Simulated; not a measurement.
zinc blende CdSe, (001) cell, strained to GaSb (CdSe held in this type, which need not be the stable form; held in plane at the lattice of GaSb): strain +0.42 and +0.42 % in plane, -0.58 % along the normal after relaxing.

```xyz
4
Lattice="4.3996 0.0000 0.0000 0.0000 4.3996 0.0000 0.0000 0.0000 6.1598" Properties=species:S:1:pos:R:3 pbc="T T T"
Cd     0.0000     0.0000     0.0000
Se     2.1998     0.0000     1.5400
Cd     2.1998     2.1998     3.0799
Se     0.0000     2.1998     4.6199
```

Values marked by level come from PBE (plane waves to 420 eV, PAW); r2SCAN (plane waves to 500 eV, PAW); HSE06 (plane waves to 420 eV, PAW). Geometries and values that name no level are of the first. No spin–orbit coupling; PBE gaps are too small against experiment. Its k-point mesh 7×7×5, Fermi–Dirac width 0.01 eV. HSE06 ran on meshes of its own (5×5×3); its edges and gaps are taken over the mesh and over extra points off it, mostly where PBE has its edges.

All levels ran on one geometry.

```json
[
 {"level": "PBE", "mesh": "7×7×5", "gap (eV)": "0.47", "valence edge over the mean potential (eV)": "0.35", "conduction edge (eV)": "0.82"},
 {"level": "r2SCAN", "mesh": "7×7×5", "gap (eV)": "0.95", "valence edge over the mean potential (eV)": "0.05", "conduction edge (eV)": "0.99"},
 {"level": "HSE06", "mesh": "5×5×3", "gap (eV)": "?", "valence edge over the mean potential (eV)": "?", "conduction edge (eV)": "?"}
]
```

### Question
Fill in the missing entries.

### Answer

- HSE06, gap (eV): 1.38
- HSE06, valence edge over the mean potential (eV): -0.22
- HSE06, conduction edge (eV): 1.16
